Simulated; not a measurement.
```yaml
crystal:
  lattice:
    - [8.35888, 0.00000, 0.00000]
    - [-4.17944, 7.23900, 0.00000]
    - [0.00000, 0.00000, 31.00300]
  atoms:
    - { symbol: S, position: [0.23811, 0.04716, 0.29027] }
    - { symbol: S, position: [0.38051, 0.47624, 0.29031] }
    - { symbol: S, position: [0.52376, 0.90427, 0.29031] }
    - { symbol: S, position: [0.66667, 0.33333, 0.29030] }
    - { symbol: S, position: [0.80905, 0.76189, 0.29027] }
    - { symbol: S, position: [0.95284, 0.19095, 0.29027] }
    - { symbol: S, position: [0.09573, 0.61949, 0.29031] }
    - { symbol: W, position: [0.19077, 0.23783, 0.34113] }
    - { symbol: W, position: [0.33333, 0.66667, 0.34130] }
    - { symbol: W, position: [0.47629, 0.09473, 0.34109] }
    - { symbol: W, position: [0.61843, 0.52371, 0.34109] }
    - { symbol: W, position: [0.76217, 0.95294, 0.34113] }
    - { symbol: W, position: [0.90527, 0.38157, 0.34109] }
    - { symbol: W, position: [0.04706, 0.80923, 0.34113] }
    - { symbol: S, position: [0.23836, 0.04625, 0.39234] }
    - { symbol: S, position: [0.38080, 0.47507, 0.39245] }
    - { symbol: S, position: [0.52493, 0.90573, 0.39245] }
    - { symbol: S, position: [0.66667, 0.33333, 0.39224] }
    - { symbol: S, position: [0.80789, 0.76164, 0.39234] }
    - { symbol: S, position: [0.95375, 0.19211, 0.39234] }
    - { symbol: S, position: [0.09427, 0.61920, 0.39245] }
    - { symbol: Al, position: [0.00000, 0.00000, 0.48614] }
    - { symbol: Al, position: [0.99921, 0.33197, 0.48350] }
    - { symbol: Al, position: [0.00136, 0.66646, 0.48367] }
    - { symbol: Al, position: [0.33275, 0.00079, 0.48350] }
    - { symbol: Al, position: [0.33354, 0.33490, 0.48367] }
    - { symbol: Al, position: [0.33333, 0.66667, 0.48553] }
    - { symbol: Al, position: [0.66510, 0.99864, 0.48367] }
    - { symbol: Al, position: [0.66667, 0.33333, 0.47916] }
    - { symbol: Al, position: [0.66803, 0.66725, 0.48350] }
    - { symbol: Al, position: [0.11098, 0.22310, 0.56025] }
    - { symbol: Al, position: [0.11008, 0.55555, 0.55953] }
    - { symbol: Al, position: [0.11212, 0.88902, 0.56025] }
    - { symbol: Al, position: [0.44575, 0.22280, 0.55908] }
    - { symbol: Al, position: [0.44445, 0.55453, 0.55953] }
    - { symbol: Al, position: [0.44547, 0.88992, 0.55953] }
    - { symbol: Al, position: [0.77720, 0.22295, 0.55908] }
    - { symbol: Al, position: [0.77705, 0.55425, 0.55908] }
    - { symbol: Al, position: [0.77690, 0.88788, 0.56025] }
    - { symbol: Al, position: [0.22222, 0.11111, 0.63466] }
    - { symbol: Al, position: [0.22222, 0.44444, 0.63480] }
    - { symbol: Al, position: [0.22222, 0.77778, 0.63480] }
    - { symbol: Al, position: [0.55556, 0.11111, 0.63471] }
    - { symbol: Al, position: [0.55556, 0.44444, 0.63471] }
    - { symbol: Al, position: [0.55556, 0.77778, 0.63480] }
    - { symbol: Al, position: [0.88889, 0.11111, 0.63466] }
    - { symbol: Al, position: [0.88889, 0.44444, 0.63471] }
    - { symbol: Al, position: [0.88889, 0.77778, 0.63466] }
    - { symbol: Al, position: [0.00000, 0.00000, 0.71071] }
    - { symbol: Al, position: [0.00000, 0.33333, 0.71090] }
    - { symbol: Al, position: [0.00000, 0.66667, 0.71089] }
    - { symbol: Al, position: [0.33333, 0.00000, 0.71090] }
    - { symbol: Al, position: [0.33333, 0.33333, 0.71089] }
    - { symbol: Al, position: [0.33333, 0.66667, 0.71147] }
    - { symbol: Al, position: [0.66667, 0.00000, 0.71089] }
    - { symbol: Al, position: [0.66667, 0.33333, 0.71066] }
    - { symbol: Al, position: [0.66667, 0.66667, 0.71090] }
```

Calculation: PBE+D3(BJ) (plane waves to 420 eV, PAW). Scalar-relativistic, without spin–orbit coupling; with elements this heavy it can move edges by tenths of an eV. Its k-point mesh 5×5×1, Fermi–Dirac width 0.05 eV. A dipole correction is on.

**Question.** Name the layers and their stacking, and give its binding and band alignment.

**Answer.** Al-slab (3×3) on WS2 (√7×√7), twisted by 19.1° (WS2 trigonal-prismatic (1H); the planes next to the gap being S below and Al above; layers strained to one cell); the local minimum reached from a spacing of 2.9 Å, and another start can end elsewhere.
- step of the vacuum level across the stack (top less bottom): -0.21 eV
- in-plane strain of Al-slab against the same thin slab relaxed alone: +1.0 %
- interaction energy of the frozen layers: -37.8 meV/Å²
- interaction energy without the D3 term at this geometry: +4.5 meV/Å²
- work functions of the lower and upper faces: 4.25 and 4.04 eV
- estimate of the barrier from a rigid shift of the sheet's edges: withheld, since binding this strong or this close can mix the sheet's bands with the metal's
- work function of the free Al-slab face: 4.07 eV
- electron barrier by the Schottky–Mott rule, from the layers frozen as in the stack: 0.33 eV
